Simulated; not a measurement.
The starting structures come from a database of crystals and need not be the phases stable at ambient conditions.

 Where the default PAW files enter, the runs use the earlier of the program's two default sets.

```
CELL_PARAMETERS angstrom
      4.84693     0.00000     0.00000
      0.00000     7.08994     0.00000
      0.00000     0.00000     4.98540
ATOMIC_POSITIONS crystal
  Al 0.74785 0.39040 0.03051
  Al 0.25215 0.60960 0.96949
  Al 0.75215 0.10960 0.53051
  Al 0.24785 0.89040 0.46949
  Al 0.75215 0.89040 0.96949
  Al 0.24785 0.10960 0.03051
  Al 0.74785 0.60960 0.46949
  Al 0.25215 0.39040 0.53051
  O  0.89298 0.65400 0.10198
  O  0.10702 0.34600 0.89802
  O  0.60702 0.84600 0.60198
  O  0.39298 0.15400 0.39802
  O  0.60702 0.15400 0.89802
  O  0.39298 0.84600 0.10198
  O  0.89298 0.34600 0.39802
  O  0.10702 0.65400 0.60198
  O  0.95060 0.00000 0.25000
  O  0.04940 0.00000 0.75000
  O  0.54940 0.50000 0.75000
  O  0.45060 0.50000 0.25000
```

Space group of this cell: Pbcn. The cell is taken as given; by r2SCAN its mean pressure is -7.5 GPa.

Computed with r2SCAN (plane waves, PAW).

The current runs along the normal of the first two printed vectors; no spin-orbit coupling. Scaled by the factor s: the length along the current (ions clamped). Meshes 6×4×6 and 6×4 across the current in all rows.

| s | mean pressure (GPa) | slowest mid-gap decay constant κ (1/Å) |
|---|---|---|
| 0.97 | 0.3 | 0.395 |
| 1.00 | -7.5 | 0.376 |
| 1.03 | -13.8 | ? |

Q: Take the slope of the slowest mid-gap decay constant κ against ln s from the two given rows, extrapolate to s = 1.03, and say what the run there gives.

A: Slope = (0.395 − 0.376) / ln 0.97 = -0.624 1/Å. The line gives 0.376 + (-0.624) × ln 1.03 = 0.358 1/Å. The run gives 0.359 1/Å, close to the line.
